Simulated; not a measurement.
## LiF under a change: biaxial strain −0.83 %, plane normal [111], relaxed out of plane

The reference is LiF in the rock salt structure (space group Fm-3m, No. 225; a = 4.008 Å). Axes: x, y, z lie along the cube axes.

Modification: compressive biaxial strain of 0.83 % in the plane normal to [111], as in epitaxy on a mismatched substrate; the out-of-plane cell vector and the atoms relax.

Method: PBEsol, no spin-orbit coupling. Γ-centred 14×14×14 mesh, Fermi–Dirac width 0.05 eV.

| quantity | base | changed | shift |
|---|---|---|---|
| space group | Fm-3m (No. 225) | R-3m (No. 166) | – |
| shortest interatomic distance | 2.004 Å | 1.995 Å | -0.009 Å |
| energy relative to the base (free energy F) | 0 meV/atom | +0.6 meV/atom | +0.6 meV/atom |
| band gap | 9.05 eV | 9.15 eV | +0.10 eV |
| gap character | direct at Γ | direct at Γ | – |
| electron mass | 0.88 mₑ (at Γ) | 0.89 mₑ (at Γ) | – |
| out-of-plane strain | – | +0.33 % | – |
| ratio −ε⊥/ε∥ | – | 0.39 | – |
| mean in-plane stress (compression positive) | – | +1.5 GPa | – |

Effective masses come from finite differences of ±0.01 Å⁻¹. No phonon test of stability was made. Labels are those of the standard path for the cell's own space group.
